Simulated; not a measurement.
Fluorite AuAl2, treated with r²SCAN (plane waves, PAW).

Settings: plane-wave cutoff 600 eV, 18×18×18 k mesh, Fermi–Dirac smearing of the program's default width, scalar-relativistic PAW data made under PBE.

Computed at the level's own relaxed cell.

Hill averages of the elastic tensor: K = 118.3 GPa, G = 44.6 GPa. Volume 18.091 Å³/atom, mean atomic mass 83.643 u.

Question: Work out the density, the sound velocities of a polycrystal and the elastic Debye temperature, and Pugh's ratio at this level.

Answer: ρ = 1.66054 × 83.643/18.091 = 7.677 g/cm³. v_l = √[(K + 4G/3)/ρ] = 4.812 km/s and v_t = √(G/ρ) = 2.410 km/s. The mean follows from 3/v_m³ = 1/v_l³ + 2/v_t³: v_m = 2.703 km/s. Θ_D = (ħ/k_B) v_m (6π²/V)^(1/3) = 76.38 K Å s/km × 2.703 × 1.4848 Å⁻¹ = 307 K, counting all atoms of the cell. K/G = 2.65, to be set beside Pugh's rough bound of 1.75 between brittle and ductile metals.
